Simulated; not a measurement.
# Li interstitial (metastable polar orthorhombic ZrO2 host)

Calculation: PBE, PAW (plane waves to 420 eV). The supercell holds 96 host sites (2×2×2 repeats of a cell of 12 atoms), with a 2×2×2 shifted k-point sampling for the final energies. Site at the start: void with 2O nearest, no. 1. Energies of charged states are corrected for periodic images (point charge plus alignment at distant sites). Dielectric constants: PBE linear response of the host. These values are not converged in cell size to better than tenths of an eV.  Spin–orbit coupling is left out. Each state is the lowest found from its start.

Formation energies E_f are given with the Fermi level at the valence-band maximum. Chemical conditions: O-rich (Δμ(Li) = -2.82 eV, bounded by Li2O2 (P6_3/mmc); only phases computed here count, gases as isolated molecules at 0 K); Zr-rich (Δμ(Li) = -0.21 eV, bounded by Li2O (Fm-3m); only phases computed here count, gases as isolated molecules at 0 K). Reference phases: Li: bcc Li.

The name describes the start; the neighbours show where the atoms ended.

Charges with a result: +1, 0. Others weren't obtained, and one of them could lie lower, also by skipping a charge.

```csv
charge,moment (μB),point group,largest move off a lattice site (Å),neighbours of the last Li atom of the defect at the end (Å),image correction with alignment (eV),"E_f, O-rich (eV)","E_f, Zr-rich (eV)"
+1,not spin-polarised,C1,0.21,"O 1.78, O 1.95, O 1.96, O 2.03, O 2.11, Zr 2.46",0.11,0.46,-2.14
0,1.0,C1,0.32,"O 1.79, O 1.92, O 1.93, O 1.96, O 2.17, Zr 2.45, Zr 2.59",0.00,4.17,1.57
```

Point groups are those of the whole cell at tolerances of 0.03 and 0.1 Å ("near" where only the looser one holds); none is given for unsettled states.

No other site or start that was run ended lower by more than 0.1 eV.

Transition levels above the valence-band maximum: ε(+1/0) = 3.71 eV. The host's computed gap is 3.85 eV, so this level lies just below the conduction band, within the cell-size error. These runs therefore don't settle whether the neutral state binds its electron at the defect or Li is a shallow donor.

Flagged in the runs: a host whose relaxation on this sampling wasn't shown to rest.
